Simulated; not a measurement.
Structures of equal composition on the (111) surface of fcc Au: a pseudomorphic layer of Pt in the host's stacking; a pseudomorphic layer of Pt in the other hollow. The slabs share one bottom face, and each structure is named by its start. These are constructed structures in small cells; real faces may alloy, dewet or reconstruct in larger ones, and not all known structures of the face are among them. Slabs of six Au planes and the Pt layer, Fermi-Dirac smearing of 0.1 eV. Bottom of the slabs: a bare face, its two planes held. Relaxed from the named starts with such symmetry as they have, on meshes of like density; energies extrapolated to zero smearing; no spin-orbit coupling, no U. Spin-polarised runs, if any, are marked in brackets, and their order is one that fits the cell; the others ran without spin.

Method: PBE (plane waves to 420 eV, PAW).

**Question.** Put the candidates in order of energy per 1x1 cell, lowest first, for PBE.

**Answer.** a pseudomorphic layer of Pt in the host's stacking (0.000 eV), a pseudomorphic layer of Pt in the other hollow (0.025 eV)
